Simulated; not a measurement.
Start of a relaxation of TiSe2 on PtS2 (PtS2 octahedral (1T); TiSe2 octahedral (1T); with S of the lower layer towards Se of the upper; layers strained to one cell):

```yaml
crystal:
  lattice:
    - [3.54132, 0.00000, 0.00000]
    - [-1.77066, 3.06688, 0.00000]
    - [0.00000, 0.00000, 26.66000]
  atoms:
    - { symbol: S, position: [0.66667, 0.33333, 0.33758] }
    - { symbol: Pt, position: [0.00000, 0.00000, 0.38372] }
    - { symbol: S, position: [0.33333, 0.66667, 0.42986] }
    - { symbol: Se, position: [0.66667, 0.33333, 0.54614] }
    - { symbol: Ti, position: [0.00000, 0.00000, 0.60428] }
    - { symbol: Se, position: [0.33333, 0.66667, 0.66242] }
```

All values below come from PBE (plane waves to 420 eV, PAW). Scalar-relativistic, without spin–orbit coupling; the runs are not spin-polarised. Its k-point mesh 15×15×1, Fermi–Dirac width 0.05 eV. A dipole correction is on.

Without a dispersion term the force test is met over a range of spacings. Held fixed: the whole cell; free forces relaxed under 0.012 eV/Å.

What does it relax into, and how much energy is released?

The energy falls by 0.020 eV, and the end has space group P3m1, which the start had and the run cannot lower; the largest move of an atom within the cell is 0.415 Å (S1).

```yaml
crystal:
  lattice:
    - [3.54132, 0.00000, 0.00000]
    - [-1.77066, 3.06688, 0.00000]
    - [0.00000, 0.00000, 26.66000]
  atoms:
    - { symbol: S, position: [0.66667, 0.33333, 0.32202] }
    - { symbol: Pt, position: [0.00000, 0.00000, 0.36883] }
    - { symbol: S, position: [0.33333, 0.66667, 0.41560] }
    - { symbol: Se, position: [0.66667, 0.33333, 0.56111] }
    - { symbol: Ti, position: [0.00000, 0.00000, 0.61916] }
    - { symbol: Se, position: [0.33333, 0.66667, 0.67728] }
```
